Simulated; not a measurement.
Step 2 of the relaxation of N on the C site + N on the C site (second shell) in graphene, charge 0: positions (Å) and forces (eV/Å). Calculation: PBE, PAW (plane waves to 420 eV). 3×3×1 Γ-centred k-points, no spin polarisation. The relaxation began from host sites, with small random moves.

```
72
Lattice="14.7989 0.0000 0.0000 -7.3995 12.8162 0.0000 0.0000 0.0000 20.0000" Properties=species:S:1:pos:R:3:forces:R:3 pbc="T T T"
N      0.0060     1.4037     9.9983   -0.2591    1.9725    0.0401
C      1.2141     0.7151     9.9973    1.6132   -0.5466    0.1035
N     -1.2171     3.5493    10.0008   -0.0465   -0.3768    0.0816
C      0.0170     2.8342    10.0124   -1.1978    0.1370   -0.0669
C     -2.4634     5.7039    10.0065   -0.6076   -1.5341    0.0360
C     -1.2437     4.9863    10.0125    1.1888   -0.3961   -0.1317
C     -3.6958     7.8305    10.0019   -0.1649   -0.0299    0.0428
C     -2.4610     7.1087    10.0055    0.1158    0.8056   -0.0142
C     -4.9327     9.9721    10.0030   -0.2253   -0.2112    0.0214
C     -3.7008     9.2585    10.0041    0.1400   -0.1527   -0.0064
C     -6.1527    12.0983     9.9976   -1.5432    0.8141    0.0827
C     -4.9360    11.3992    10.0037    0.8091   -0.1998   -0.0229
C      2.4835     1.4234    10.0165   -2.1535    0.0845   -0.1903
C      3.6892     0.7121    10.0053    0.9206   -0.5224    0.0502
C      1.1955     3.5621    10.0177    2.0903   -0.7292   -0.0693
C      2.4716     2.8386    10.0074   -0.4658    0.7125    0.1563
C      0.0086     5.6790    10.0006   -0.6920    0.5850    0.1899
C      1.2545     4.9946    10.0132   -1.5596   -0.7148   -0.0693
C     -1.2310     7.8252    10.0061   -0.1026    0.2849    0.0221
C     -0.0044     7.1211    10.0120    0.0551   -0.5030   -0.1176
C     -2.4650     9.9639    10.0052   -0.0446    0.4019   -0.0280
C     -1.2321     9.2596    10.0037   -0.1181   -0.3757    0.0185
C     -3.6961    12.1049    10.0048   -0.3211    0.0644   -0.0194
C     -2.4668    11.3960    10.0030    0.1360   -0.3176    0.0103
C      4.9269     1.4243    10.0036    0.0216    0.1580    0.0201
C      6.1616     0.7137    10.0044    0.0276    0.0253   -0.0325
C      3.7010     3.5609    10.0127   -0.5363   -0.0903   -0.0822
C      4.9303     2.8504    10.0054    0.3363   -0.3074    0.0224
C      2.4578     5.6933    10.0049    0.8932    0.2975    0.0514
C      3.6964     4.9831    10.0068    0.1886    0.2163   -0.0122
C      1.2287     7.8340    10.0057    0.2634   -0.0644    0.0371
C      2.4649     7.1234    10.0045   -0.2116    0.0082   -0.0522
C     -0.0030     9.9660    10.0034    0.1951    0.2360    0.0105
C      1.2341     9.2581    10.0050   -0.2906   -0.1586   -0.0243
C     -1.2346    12.1064    10.0019    0.1032   -0.0883    0.0256
C      0.0017    11.3922    10.0034   -0.2237    0.0536   -0.0137
C      7.3971     1.4254    10.0027    0.1188   -0.0831   -0.0167
C      8.6329     0.7116    10.0002   -0.0364    0.2419   -0.0041
C      6.1695     3.5572    10.0040   -0.1734    0.1502   -0.0152
C      7.4048     2.8468     9.9999   -0.0794    0.0184    0.0615
C      4.9309     5.6970    10.0002   -0.1465   -0.1558    0.0629
C      6.1623     4.9828    10.0041    0.2777   -0.0870   -0.0231
C      3.6971     7.8316     9.9979    0.1513    0.0757    0.0773
C      4.9349     7.1204    10.0027   -0.2944    0.0488   -0.0427
C      2.4617     9.9687    10.0009    0.2930    0.0541    0.0389
C      3.6999     9.2598    10.0035   -0.2462   -0.1091   -0.0383
C      1.2324    12.1084    10.0018    0.1184   -0.2151   -0.0044
C      2.4639    11.3913    10.0006    0.0583    0.0936   -0.0176
C      9.8715     1.4272     9.9959   -0.3191   -0.3410    0.0127
C     11.0841     0.6962     9.9916    1.3510    1.0676    0.0429
C      8.6391     3.5603    10.0061   -0.0106    0.1150   -0.0570
C      9.8770     2.8480    10.0021   -0.7564   -0.3609    0.0019
C      7.4030     5.6928    10.0022   -0.2462    0.1171    0.0013
C      8.6325     4.9867    10.0037    0.0313   -0.3391    0.0065
C      6.1628     7.8325    10.0031    0.3553   -0.1304   -0.0475
C      7.4021     7.1163     9.9997   -0.1750    0.1836    0.0214
C      4.9310     9.9698    10.0037    0.3596    0.1544   -0.0254
C      6.1664     9.2520     9.9986   -0.2949    0.1716    0.0314
C      3.7049    12.1039     9.9962   -0.4470   -0.4002    0.0115
C      4.9342    11.3981    10.0012    0.2531    0.1990   -0.0428
C     12.3555     1.4257     9.9960   -0.9633    0.5910   -0.0110
C     13.5652     0.7353     9.9975    0.5376   -1.7707   -0.0311
C     11.0841     3.5597    10.0044    2.3336   -0.2042   -0.0163
C     12.3546     2.8419    10.0006   -1.5028    0.6337   -0.0026
C      9.8721     5.6934    10.0028   -0.4944    0.1879    0.0351
C     11.0744     4.9806    10.0061    1.0933    0.3961   -0.0124
C      8.6338     7.8367     9.9999    0.1355   -0.3650    0.0322
C      9.8723     7.1214    10.0053   -0.1087    0.2158   -0.0620
C      7.3952     9.9731     9.9966    0.0049   -0.2078    0.1090
C      8.6329     9.2538    10.0024    0.1582    0.3637   -0.0523
C      6.1743    12.1334     9.9959   -0.0801   -0.4381    0.1034
C      7.3947    11.3813    10.0100    0.4089    0.5894   -0.2008
```

The cell's energy here lies 0.40 eV above the relaxed end, reached after 5 steps.
